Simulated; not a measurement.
## an ordered model of ordered Si6Ge2 alloy: the defect H interstitial started on Ge

These are PBE, PAW (plane waves to 420 eV) values and carry that method's errors. Cell: 64 sites, 2×2×2 repeats of a cell of 8 atoms; final energies on a 2×2×2 shifted mesh. Site at the start: bound to Ge, open side. Energies of charged states are corrected for periodic images (point charge plus alignment at distant sites). Dielectric constants: PBE linear response of the host. Host gap at this level: 0.38 eV. These values are not converged in cell size to better than tenths of an eV. The semilocal functional narrows the gap, so deep levels can fall outside it. Spin–orbit coupling is left out. Each state is the lowest found from its start.

The name describes the start; the neighbours show where the atoms ended.

Charges with a result: +2, +1, 0, −1. Others weren't obtained, and one of them could lie lower, also by skipping a charge.

```
charge         moment (μB)  largest move off a lattice site (Å)     neighbours of the last H atom of the defect at the end (Å)  image correction with alignment (eV)
------  ------------------  -----------------------------------  -------------------------------------------------------------  ------------------------------------
+2†               quenched                                 0.47                                               Si 1.57, Ge 1.69                                  0.40
+1      not spin-polarised                                 0.47                                               Si 1.57, Ge 1.69                                  0.14
0†                     1.0                                 0.20  Ge 1.78, Si 2.54, Si 2.55, Si 2.59, Si 2.60, Ge 2.64, Si 2.69                                  0.00
−1      not spin-polarised                                 0.52                                               Si 1.65, Ge 1.68                                  0.07
```

† Not settled in this cell, so no level is given: charge +2: a level filled in part, carriers not clearly localised, level within 0.1 eV of a band edge or past it; charge 0: carriers not clearly localised.

Starting moments that weren't kept: charge +2 began with 1 μB and ended with 0.0.

Not the lowest form: the same atoms on another site or from another start ended lower, by 0.19 eV at charge 0.

Flagged in the runs: a host whose relaxation on this sampling wasn't shown to rest, a strain field that reaches the edge of the cell.
